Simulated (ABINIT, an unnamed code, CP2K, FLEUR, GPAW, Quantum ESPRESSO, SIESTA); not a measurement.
## Hf (P-1, 2 atoms in the cell) computed with different codes at matched settings

Self-consistent single point, at a second geometry (atoms moved at random). First geometry:

```
Hf
1.0
    1.57857    -2.73417     0.00000
    1.57857     2.73417     0.00000
    0.00000     0.00000     4.99798
Hf
2
Cartesian
  1.57857   0.91139   1.24950
  1.57857  -0.91139   3.74849
```

Second geometry:
```
CELL_PARAMETERS angstrom
      1.57857    -2.73417     0.00000
      1.57857     2.73417     0.00000
      0.00000     0.00000     4.99798
ATOMIC_POSITIONS crystal
  Hf 0.33488 0.66912 0.24785
  Hf 0.66512 0.33088 0.75215
```

Shared settings, as the unnamed code writes them: kpoints.mp_grid.grid = 8 8 5; scf.occupations.method = gaussian; scf.occupations.width = 0.0073 Ry. Potentials and cutoffs stand in the table.

```
code                                                                                                                                model  ΔF from the first geometry (meV/atom)  pressure (GPa)  largest force (eV/Å)           cutoff
----------------  -----------------------------------------------------------------------------------------------------------------------  -------------------------------------  --------------  --------------------  ---------------
GPAW                                                                                         PBE, GPAW PAW datasets PBE (gpaw-data 1.0.1)                                    0.6            5.69                 0.092           550 eV
ABINIT                                                           PBE, norm-conserving pseudopotentials (PseudoDojo nc-sr-05 PBE standard)                                    0.6            5.38                 0.092           789 eV
unnamed                                                                                                            PBE, default PAW files                                    0.6            5.22                 0.091          default
FLEUR                                                                        PBE, all-electron FLAPW (FLEUR), scalar-relativistic valence                                      –               –                 0.095  Kmax 3.8 1/bohr
SIESTA            GGA PBE, numerical atomic orbitals DZP, PseudoDojo PBE standard norm-conserving potentials (rewritten from UPF to PSML)                                    0.6            5.35                 0.101      grid 400 Ry
Quantum ESPRESSO                                                                        PBE, SSSP 1.1.2 efficiency (PBE) pseudopotentials                                    0.6            5.40                 0.092            60 Ry
CP2K                                                              PBE, GPW, DZVP-MOLOPT-SR-GTH basis, GTH-PBE potentials (GTH_POTENTIALS)                                    0.4            6.41                 0.059      grid 500 Ry
```

A dash marks a value that a program does not give, or that is left out as unsure.

On the unnamed code's run: spin-orbit coupling is off.

The spread over the programs that give each value: ΔF from the first geometry within 0.2 meV/atom; pressure within 1.19 GPa; largest force within 0.042 eV/Å.

SIESTA and CP2K use small atom-centred bases, whose incompleteness enters pressures, forces and empty levels differently from a plane-wave cutoff. FLEUR treats all electrons, but the usual bases taken here (sphere radii, linearisation, local orbitals, empty states) were not tested for convergence, so the values are no reference for the others. The unnamed code's pressure is given at a fixed set of plane waves, as the other plane-wave codes print theirs; with its correction for the finite basis it is 5.27 GPa. In the pressure, CP2K (by 1.02) lies more than 1 GPa from the median of the plane-wave programs.

The starting cell has typed, rounded lattice constants, without a prior relaxation at this level. Its lattice was rescaled by a random factor within 2.5 % of one. For this run, on top of that: atoms moved at random.

Left out of this page: Elk (not drawn, or without a comparable value).

Keys are those of the unnamed code.
